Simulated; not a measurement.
Starting geometry of a relaxation of a model of amorphous Si$_{24}$O$_{48}$C, as a machine-learned potential (CHGNet) left it. It is a model cell: composition and starting density were chosen by hand, and all elements were melted together.

```
CELL_PARAMETERS angstrom
     10.31487     0.00000     0.00000
      0.00000    10.31487     0.00000
      0.00000     0.00000    10.31487
ATOMIC_POSITIONS crystal
  Si 0.54588 0.03129 0.54099
  Si 0.31016 0.87805 0.22937
  Si 0.45965 0.31736 0.56606
  Si 0.71458 0.56944 0.17838
  Si 0.23383 0.24246 0.73952
  Si 0.58187 0.56442 0.65614
  Si 0.81844 0.02755 0.65737
  Si 0.09614 0.54321 0.41223
  Si 0.99582 0.00618 0.43243
  Si 0.92846 0.75070 0.28352
  Si 0.92896 0.28576 0.76082
  Si 0.54399 0.82291 0.09390
  Si 0.53819 0.64719 0.92795
  Si 0.21017 0.39205 0.16718
  Si 0.05406 0.88165 0.05061
  Si 0.49865 0.35667 0.26717
  Si 0.28735 0.63961 0.63590
  Si 0.53208 0.05582 0.24794
  Si 0.26246 0.90324 0.52334
  Si 0.28277 0.49040 0.90597
  Si 0.84556 0.34223 0.03965
  Si 0.86832 0.54164 0.61774
  Si 0.91240 0.77793 0.81311
  Si 0.02450 0.15421 0.16159
  O  0.62439 0.61020 0.80490
  O  0.44764 0.64086 0.61480
  O  0.55748 0.21154 0.22997
  O  0.89509 0.90319 0.71449
  O  0.14268 0.43611 0.30416
  O  0.54134 0.18465 0.57051
  O  0.28824 0.34135 0.85560
  O  0.94381 0.80655 0.13713
  O  0.88647 0.07564 0.52207
  O  0.66638 0.98260 0.63310
  O  0.39981 0.97286 0.56455
  O  0.92620 0.87019 0.38656
  O  0.85014 0.40150 0.68922
  O  0.02201 0.03798 0.05385
  O  0.88737 0.23914 0.14955
  O  0.93501 0.33006 0.91443
  O  0.93599 0.65062 0.71356
  O  0.42856 0.77725 0.18996
  O  0.79186 0.66328 0.27888
  O  0.19227 0.49009 0.03963
  O  0.84058 0.15343 0.75429
  O  0.30824 0.29672 0.60619
  O  0.50040 0.80249 0.94122
  O  0.53977 0.41250 0.66430
  O  0.24699 0.58291 0.78024
  O  0.60869 0.46753 0.23224
  O  0.68968 0.29630 0.98659
  O  0.02823 0.09614 0.30707
  O  0.37695 0.02406 0.22592
  O  0.96292 0.51161 0.49373
  O  0.61026 0.95770 0.14165
  O  0.46622 0.37482 0.41922
  O  0.36688 0.37705 0.18475
  O  0.27411 0.84072 0.37729
  O  0.19530 0.86207 0.12290
  O  0.58046 0.11232 0.89973
  O  0.23923 0.78969 0.63006
  O  0.07778 0.27516 0.71117
  O  0.71810 0.58494 0.57480
  O  0.14613 0.25057 0.13377
  O  0.63117 0.67141 0.07458
  O  0.42755 0.54186 0.95612
  O  0.05510 0.66536 0.32011
  O  0.21511 0.56509 0.51506
  O  0.81854 0.48949 0.08857
  O  0.13101 0.99268 0.51634
  O  0.58422 0.00677 0.38847
  O  0.04332 0.81940 0.90429
  C  0.63417 0.20078 0.94158
```

Method: PBE, scalar-relativistic without spin-orbit coupling (plane waves to 420 eV, PAW). Sampling: the zone centre alone; Fermi-Dirac width 0.02 eV; no spin polarisation. The cell may change its shape at fixed volume.

Neighbours within Si-Si 2.60 Å, Si-O 2.02 Å, Si-C 2.19 Å, O-O 1.58 Å, O-C 1.70 Å, C-C 1.78 Å count as bonded. Two cations that share two anions don't count as bonded, nor two that share one unless they lie closer than Si-Si 2.38 Å, Si-C 2.00 Å, C-C 1.63 Å.

### Question
What does the relaxation do?

### Answer
The energy falls by 21 meV/atom in 13 steps, and the largest force component goes from 2.68 to 0.019 eV/Å. The calculation finished and met its thresholds. Stress components of up to 1.4 GPa stay. Mean coordination at one set of cut-offs (metal atoms count anions alone where O, N, F or Cl are present): Si 3.92 to 3.92, O 2.00 to 2.00, C 2.00 to 2.00. A later run seeded with moments lost them.

### Question
How do the atoms move (Å, apart from the cell's own change and a common shift)?

### Answer

```
atom     dx     dy     dz
----  -----  -----  -----
O60   -0.32   0.07  -0.33
C73   -0.18  -0.04  -0.25
Si5    0.07  -0.22   0.16
O51   -0.20  -0.10  -0.13
O69   -0.17  -0.15   0.09
O29   -0.13   0.13  -0.12
O28    0.18   0.11   0.00
O39   -0.14  -0.11  -0.08
O70    0.13  -0.06  -0.12
O67    0.03   0.11   0.15
O47    0.18   0.03  -0.04
O46   -0.01  -0.17   0.07
Si23  -0.17   0.07   0.01
O31    0.17   0.02   0.04
O50   -0.10   0.07   0.13
O33    0.16   0.07   0.05
O62    0.04   0.03   0.16
O66    0.00   0.15   0.07
O55    0.01   0.15  -0.06
O41    0.04   0.12  -0.11
O35    0.13  -0.08  -0.04
O64   -0.15   0.05  -0.03
O40   -0.11   0.10   0.03
O25    0.07  -0.11   0.08
O58    0.12  -0.08  -0.04
Si7    0.15   0.03   0.01
O42    0.08   0.10  -0.07
O71    0.10   0.10  -0.04
O56   -0.05  -0.13   0.05
O34    0.12  -0.01  -0.07
Si19   0.09  -0.09  -0.04
Si12   0.11   0.07  -0.03
O54   -0.10   0.00  -0.09
Si3   -0.04  -0.11   0.05
O26    0.02  -0.07   0.09
Si14  -0.09   0.05  -0.05
Si13   0.11   0.04   0.01
O38   -0.07  -0.07   0.05
Si1    0.10   0.02  -0.03
Si6    0.01  -0.09   0.07
O61    0.06  -0.06  -0.07
O65    0.06   0.03   0.07
O45   -0.05   0.09  -0.01
O37    0.08   0.06  -0.02
Si21  -0.08  -0.06   0.01
O36   -0.05   0.08  -0.03
Si24  -0.09  -0.04   0.00
Si4   -0.04  -0.03   0.08
O68   -0.01  -0.09   0.01
Si16  -0.06  -0.01   0.07
O57   -0.08   0.00   0.04
Si11   0.03   0.08   0.01
Si18   0.03   0.07   0.00
O63   -0.05  -0.06   0.02
O48   -0.01  -0.06   0.05
O30    0.08  -0.01   0.01
O43    0.03  -0.03   0.07
Si15  -0.05  -0.05   0.00
O32   -0.02  -0.06   0.03
Si8   -0.06   0.02  -0.01
O27   -0.01   0.06  -0.02
Si9    0.05   0.04   0.00
Si17  -0.01  -0.05   0.04
O44   -0.01  -0.02  -0.06
Si10   0.03   0.04   0.03
O52   -0.02   0.05   0.01
Si22   0.03   0.04  -0.01
Si2    0.05  -0.01   0.00
O72   -0.01  -0.03   0.03
O53    0.00   0.02   0.04
Si20   0.03  -0.01  -0.02
O49   -0.01  -0.03   0.00
O59   -0.01   0.01   0.01
```
